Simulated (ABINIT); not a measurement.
A self-consistent single point of ScCuO2 (R-3m, 8 atoms in the cell) with ABINIT.

Method of the run: LDA (PW92), PAW (JTH v2.0 LDA PAW) (plane waves; ABINIT 10.0.3).

The change in words: 2 x 1 x 1 supercell; nband: 28 → 53; ngkpt: 4 4 4 → 2 4 4. Reference geometry:
```yaml
crystal:
  lattice:
    - [1.61966, 0.93511, 5.71802]
    - [-1.61966, 0.93511, 5.71802]
    - [0.00000, -1.87023, 5.71802]
  atoms:
    - { symbol: Sc, position: [0.50000, 0.50000, 0.50000] }
    - { symbol: Cu, position: [0.00000, 0.00000, 0.00000] }
    - { symbol: O, position: [0.89317, 0.89317, 0.89317] }
    - { symbol: O, position: [0.10683, 0.10683, 0.10683] }
```

Reference input (self-consistent single point, DFT, LDA (PW92), plane waves, PAW (JTH v2.0 LDA PAW)): pseudos = [Sc.LDA_PW-JTH.xml, Cu.LDA_PW-JTH.xml, O.LDA_PW-JTH.xml]; ecut = 30 Ha; pawecutdg = 60 Ha; pawxcdev = 0; occopt = 3; tsmear = 0.01 eV; ngkpt = 4 4 4; nshiftk = 1; shiftk = 0 0 0; potentials = JTH v2.0 LDA PAW; nband = 28; kptopt = 1. This run's input differs from it in these lines:

```diff
@@ -3,17 +3,22 @@
 pseudos "Sc.LDA_PW-JTH.xml, Cu.LDA_PW-JTH.xml, O.LDA_PW-JTH.xml"
-acell 11.3687963359 11.3687963359 11.3687963359
+acell 22.7375925949 11.3687963551 11.3687963551
 rprim
-         0.2692210862    0.1554348666    0.9504525285
-        -0.2692210862    0.1554348666    0.9504525285
-         0.0000000000   -0.3108697332    0.9504525285
-natom 4
+         0.2692210733    0.1554348693    0.9504525317
+        -0.2692210902    0.1554348789    0.9504525254
+         0.0000000101   -0.3108697334    0.9504525284
+natom 8
 ntypat 3
 znucl 21 29 8
-typat 1 2 3 3
+typat 1 1 2 2 3 3 3 3
 xcart
-         0.0000000000    0.0000000000    8.5770375000
+        -0.0000000243    0.0000000421    8.5770375000
+         1.6196630060    0.9351129897   14.2950625000
          0.0000000000    0.0000000000    0.0000000000
-         0.0000000000    0.0000000000   15.3214365514
-         0.0000000000    0.0000000000    1.8326384485
+         1.6196630303    0.9351129476    5.7180250000
+        -0.0000000434    0.0000000751   15.3214365515
+         1.6196629869    0.9351130227   21.0394615515
+        -0.0000000052    0.0000000090    1.8326384486
+         1.6196630251    0.9351129566    7.5506634486
       Angstrom
+chkprim 0
 ecut 30
@@ -23,5 +28,5 @@
 tsmear 0.01 eV
-nband 28
+nband 53
 kptopt 1
-ngkpt 4 4 4
+ngkpt 2 4 4
 nshiftk 1
```

Output (repeated stretches shortened):

```
  XC functional for type 3 is -1012

 symatm: atom number 1 is reached starting at atom
   1  2  1  2  1  2  1  2
 symatm: atom number 2 is reached starting at atom
   2  1  2  1  2  1  2  1
 symatm: atom number 3 is reached starting at atom
   3  4  4  3  4  3  3  4
 symatm: atom number 4 is reached starting at atom
   4  3  3  4  3  4  4  3
 symatm: atom number 5 is reached starting at atom
   5  6  7  8  7  8  5  6
 symatm: atom number 6 is reached starting at atom
   6  5  8  7  8  7  6  5
 symatm: atom number 7 is reached starting at atom
   7  8  5  6  5  6  7  8
 symatm: atom number 8 is reached starting at atom
   8  7  6  5  6  5  8  7
 wfconv:    53 bands initialized randomly with npw=  2742, for ikpt=     1
 wfconv:    53 bands initialized randomly with npw=  2766, for ikpt=     2
 wfconv:    53 bands initialized randomly with npw=  5507, for ikpt=     3
 wfconv:    53 bands initialized randomly with npw=  5513, for ikpt=     4
 wfconv:    53 bands initialized randomly with npw=  2732, for ikpt=     5
   [... 5 lines left out ...]
 wfconv:    53 bands initialized randomly with npw=  5486, for ikpt=    11
 wfconv:    53 bands initialized randomly with npw=  5466, for ikpt=    12
 wfconv:    53 bands initialized randomly with npw=  2729, for ikpt=    13
 wfconv:    53 bands initialized randomly with npw=  2775, for ikpt=    14
_setup2: Arith. and geom. avg. npw (full set) are    5500.469    5500.426

--- !ERROR
src_file: m_paw_sphharm.F90
src_line: 3364
mpi_rank: 0
message: |
    Error during determination of symetries!
    Action: check your input file:
    unit cell vectors and/or atoms positions
    have to be given with a better precision.
...

 abinit_abort: decision taken to exit. Check above messages for more info
Abort(13) on node 0 (rank 0 in comm 0): application called MPI_Abort(MPI_COMM_WORLD, 13) - process 0

--- !ERROR
src_file: m_paw_sphharm.F90
src_line: 3364
mpi_rank: 0
message: |
    Error during determination of symetries!
    Action: check your input file:
    unit cell vectors and/or atoms positions
    have to be given with a better precision.
...
```

The program stopped before any SCF iteration. 

The starting cell comes from a database of computed structures (which also holds hypothetical and non-ambient phases and stackings), without a prior relaxation at this level. Its lattice was rescaled by up to half a per cent.
